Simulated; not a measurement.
## Step by step: energy of configuration A over configuration B

Subject: the energy of configuration A over configuration B. The value is E(A) − E(B).

A: a supercell of 96 sites of HfO2 (P2₁/c) with one empty O site amid 3 Hf; Al on a Hf site (5 O at 1.86–2.04 Å); Al on a Hf site (5 O at 1.85–2.04 Å); the closest two of these centres are 2.4 Å apart, the farthest 4.6 Å; spin state with PBE: run without spin.

B: a supercell of 96 sites of HfO2 (P2₁/c) with one empty O site amid 3 Hf; Al on a Hf site (6 O at 1.88–2.20 Å); Al on a Hf site (5 O at 1.87–2.10 Å); the closest two of these centres are 5.8 Å apart, the farthest 7.6 Å; spin state with PBE: run without spin.

The program with PAW potentials; structures come from PBE relaxations, nuclei static, no net charge. The program runs with its default PAW set. Larger cells are relaxed from a start prepared with the learned potential CHGNet till forces fall under 0.03 eV/Å, which some starts already meet. A dispersion term (D3(BJ), or D4 for r2SCAN) was computed beside these levels and is taken off wherever the name lacks it. Space groups of crystals are read within 0.01 Å. The runs are scalar-relativistic, without spin-orbit coupling.

Total energies of the cells in eV, at zero smearing width. They compare only within one column; the weights balance every element.

```csv
cell,atoms,weight,PBE
A: HfO2:2 Al_Hf + V_O,95,+1,-508632.29884
B: HfO2:2 Al_Hf + V_O,95,−1,-508630.82419
```

PBE: (-508632.29884) − (-508630.82419) = -1.475 eV.
